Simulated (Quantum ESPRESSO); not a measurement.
Quantum ESPRESSO run on CaGaN (P4/nmm, 6 atoms in the cell): self-consistent single point.

Computed with LDA (PZ), GBRV 1.5 ultrasoft (LDA) pseudopotentials (plane waves; Quantum ESPRESSO).

The change in words: lattice scaled by 0.98. Reference geometry:
```yaml
crystal:
  lattice:
    - [3.57006, 0.00000, 0.00000]
    - [0.00000, 3.57006, 0.00000]
    - [0.00000, 0.00000, 7.51493]
  atoms:
    - { symbol: Ca, position: [0.50000, 0.00000, 0.64921] }
    - { symbol: Ca, position: [0.00000, 0.50000, 0.35079] }
    - { symbol: Ga, position: [0.00000, 0.50000, 0.91869] }
    - { symbol: Ga, position: [0.50000, 0.00000, 0.08131] }
    - { symbol: N, position: [0.00000, 0.50000, 0.67284] }
    - { symbol: N, position: [0.50000, 0.00000, 0.32716] }
```

Reference input (self-consistent single point, DFT, LDA (PZ), plane waves, GBRV 1.5 ultrasoft (LDA) pseudopotentials): ecutwfc = 50 Ry; ecutrho = 250 Ry; occupations = smearing; smearing = gauss; degauss = 0.0099958 Ry; potentials = {Ca: ca_lda_v1.uspp.F.UPF, Ga: ga_lda_v1.4.uspp.F.UPF, N: n_lda_v1.2.uspp.F.UPF}; K_POINTS = automatic 8 8 4 0 0 0; conv_thr = 1e-10 Ry; mixing_beta = 0.3. This run's input differs from it in these lines:

```diff
@@ -28,5 +28,5 @@
 CELL_PARAMETERS angstrom
-   3.5700600000     0.0000000000     0.0000000000
-   0.0000000000     3.5700600000     0.0000000000
-   0.0000000000     0.0000000000     7.5149300000
+   3.4986590000     0.0000000000     0.0000000000
+   0.0000000000     3.4986590000     0.0000000000
+   0.0000000000     0.0000000000     7.3646310000
 ATOMIC_POSITIONS crystal
```

Log, with long lists cut:

```
     Self-consistent Calculation

     iteration #  1     ecut=    50.00 Ry     beta= 0.30

---- Real-time Memory Report at c_bands before calling an iterative solver
           176 MiB given to the printing process from OS
           142 MiB allocation reported by mallinfo(arena+hblkhd)
------------------

     total energy              =   -1019.52480741 Ry
     estimated scf accuracy    <       4.97804874 Ry

     iteration #  2     ecut=    50.00 Ry     beta= 0.30

---- Real-time Memory Report at c_bands before calling an iterative solver
           311 MiB given to the printing process from OS
   [... lines left out ...]

---- Real-time Memory Report at c_bands before calling an iterative solver
           322 MiB given to the printing process from OS
           185 MiB allocation reported by mallinfo(arena+hblkhd)
------------------

     total energy              =   -1020.45270916 Ry
     estimated scf accuracy    <          2.9E-10 Ry

     iteration # 14     ecut=    50.00 Ry     beta= 0.30

---- Real-time Memory Report at c_bands before calling an iterative solver
           322 MiB given to the printing process from OS
           185 MiB allocation reported by mallinfo(arena+hblkhd)
------------------
     End of self-consistent calculation

     the Fermi energy is    10.2387 ev

!    total energy              =   -1020.45270916 Ry
     estimated scf accuracy    <          2.8E-11 Ry
     smearing contrib. (-TS)   =      -0.00049890 Ry
     internal energy E=F+TS    =   -1020.45221025 Ry

     convergence has been achieved in  14 iterations

     Forces acting on atoms (cartesian axes, Ry/au):

     atom    1 type  1   force =     0.00000000    0.00000000   -0.00121669
     atom    2 type  1   force =     0.00000000    0.00000000    0.00121669
     atom    3 type  2   force =     0.00000000    0.00000000    0.01594531
     atom    4 type  2   force =     0.00000000    0.00000000   -0.01594531
     atom    5 type  3   force =     0.00000000    0.00000000   -0.01844661
     atom    6 type  3   force =     0.00000000    0.00000000    0.01844661

     Total force =     0.034526     Total SCF correction =     0.000036

          total   stress  (Ry/bohr**3)                   (kbar)     P=        1.68
  -0.00005663   0.00000000   0.00000000           -8.33        0.00        0.00
   0.00000000  -0.00005663   0.00000000            0.00       -8.33        0.00
   0.00000000   0.00000000   0.00014762            0.00        0.00       21.72

   JOB DONE.
```

The run converged in 14 iterations. Against the reference run the free energy falls by 15.2 meV/atom, the pressure goes from -5.51 to 0.17 GPa and the largest force goes from 0.155 to 0.474 eV/Å.

The starting cell comes from a database of computed structures (which also holds hypothetical and non-ambient phases and stackings), without a prior relaxation at this level. For this run, on top of that: lattice scaled by 0.98. The run gives no clean gap (levels at the Fermi energy touch, overlap or are partly filled at this smearing), which alone does not show that the compound is a metal.

Cost on one core of a shared machine: roughly 2 min.
